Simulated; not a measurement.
System: Ta vacancy in TaAs (I4_1md) (neutral cell). The step: one Ta atom jumps into the vacancy from a nearby Ta site; the atom moves 3.46 Å along (0.00, 0.52, 0.25) of the unit cell; the moving atom starts with neighbours As at 2.60, As at 2.62, 2 As at 2.63, 2 As at 2.66 Å and ends with 2 As at 2.61, 2 As at 2.62, 2 As at 2.66; Ta at 3.28, Ta at 3.32 Å. A PBE band (plane-wave PAW, a 2×2×2 k-point mesh shifted by half a step, 48 host sites, 42 SCF runs with any check of the saddle's order, static, no finite-size correction) gives a forward barrier of 3.26 eV. The saddle point's order was not checked, and it lies on a symmetry element of the cell, where a band can be held. Forms of the defect that were not tried may lie lower.

Single points at the band's start and saddle point can refine it. Rough cost of one point, in units of the band's mean SCF on the same machine:

```json
[
 {"Level": "PBE, a 3×4×3 k-point mesh shifted by half a step", "Cost of one point": "about 5"},
 {"Level": "r2SCAN at 500 eV, a 2×2×2 k-point mesh shifted by half a step", "Cost of one point": "about 2"}
]
```

Q: Which of these move the barrier by more than 0.1 eV, and how far does each move it?

A: Not one does. PBE, a 3×4×3 k-point mesh shifted by half a step: -0.03 eV; r2SCAN at 500 eV, a 2×2×2 k-point mesh shifted by half a step: +0.03 eV. Each functional is compared with PBE at the same k-points.

The program is an electronic-structure code.
